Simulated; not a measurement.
SiC under load (space group I-4m2), r2SCAN with spin-orbit coupling, rigid bands. Condition of this run: biaxial stress in (001) of -5 GPa (compression positive) (the target of the relaxation). Band gap 1.50 eV, N_c = 4.80e18 cm⁻³ and N_v = 1.90e19 cm⁻³ at 300 K, conductivity masses along z (a = (0.00, 2.20, 2.16) Å; b = (2.20, 0.00, 2.16) Å; c = (2.20, 2.20, 0.00) Å) of 0.625 mₑ (electrons) and 0.674 mₑ (holes). Take k_BT = 0.02585 eV.

Question: A film of it is 3 nm thick, with its normal along the direction named. Estimate the confinement energies in an infinite well.

Answer: ħ²π²/(2m t²) = 0.376 eV·nm²/(m/mₑ × t²) gives 66.8 meV for electrons and 62.0 meV for holes, so the gap would widen to about 1.63 eV. Finite barriers and nonparabolic bands lower this, and with several valleys or bands the heaviest mass along the normal sets the lowest level, not this average.

Question: Find the intrinsic carrier density and the intrinsic Fermi level.

Answer: n_i = √(N_c N_v) exp(−E_g/2k_BT) = 9.55e18 × exp(−29.01) = 2.4e6 cm⁻³. The level lies (k_BT/2) ln(N_v/N_c) = 18 meV from mid-gap (positive towards the conduction band). Each 0.1 eV added to the gap lowers n_i by a factor of 6.9.

Question: What thermal injection velocity √(2k_BT/πm) limits a ballistic channel along the direction named?

Answer: 6.81e6 cm/s for electrons and 6.55e6 cm/s for holes, a ratio of √(m_h/m_e) = 1.04, for dilute carriers.

Rigid bands with the computed gap; masses take one relaxation time for all states. Geometry: cell and atoms relaxed with PBEsol.
